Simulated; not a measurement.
In a free triangular strip chain of V atoms, spin-degenerate bands cross the Fermi level 4 times between Γ and the zone edge.

The numbers are results of PBE (plane waves to 420 eV, PAW), not measurements. Mesh 1×1×128. Collinear spin, started with parallel moments, which vanish. Periodic along z alone, with about 11 Å of vacuum beside it. A hypothetical model. It keeps the symmetry and period of its start, so it need not be a minimum against all distortions. Pairing along the axis, which can open a gap, is among the distortions not tried.

Task: What are the conductance and the two-terminal resistance of a perfect, endless piece?

Result: Each crossing on the half of the zone with k > 0 has a partner at −k, so it gives one mode in each direction. Counting spin there are 8 modes, each carrying e²/h = 38.74 μS. G = 8 × 38.74 = 309.9 μS and R = 1/G = 3.23 kΩ, whatever the length. Scattering by phonons, roughness and contacts can only raise R.
